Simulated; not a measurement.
# Smallest direct gap on the k points sampled of cubic perovskite CsCaF₃ at several levels of theory

No measured value is used here.

```
level (code)                     value (eV)  cell (Å³/atom)
-----------------------------  ------------  --------------
LDA                           7.31           17.12
BLYP                          7.31           18.54
PBEsol                         ___           18.15
r²SCAN                         ___           18.43
r²SCAN+SOC                    8.01           18.43
B3LYP (VWN-RPA form)           ___           19.20
PBE0                          9.95           18.54
Hartree–Fock                 18.50           18.54
G0W0@PBEsol           10.86 ± 0.01           18.54
```

Q: Fill in the missing entries.

A: 
- PBEsol, value (eV): 7.11
- r²SCAN, value (eV): 8.07
- B3LYP (VWN-RPA form), value (eV): 9.28

Computed values are for a static lattice. Spin–orbit coupling is included only where a level's name says +SOC; with heavier elements it mostly lowers gaps and can invert bands.  A ± on a computed value is a rough bar: the spread of its extrapolation, a floor set from checks against published values, or a statistical error. LDA, PBEsol, r²SCAN, r²SCAN+SOC, B3LYP (VWN-RPA form): the relaxation could not lower the start's symmetry, so the cell can be a saddle point above a distorted one. Values are at the level's own equilibrium cell; BLYP at a fixed cell, not relaxed at this level and not confirmed as the measured one; PBE0 at a fixed cell, not relaxed at this level and not confirmed as the measured one; Hartree–Fock at a fixed cell, not relaxed at this level and not confirmed as the measured one; G0W0@PBEsol at a fixed cell, not relaxed at this level and not confirmed as the measured one. Cutoffs and k meshes differ between the levels. The program's density-functional and Hartree–Fock values are scalar-relativistic unless marked +SOC, with PAW data made under PBE.
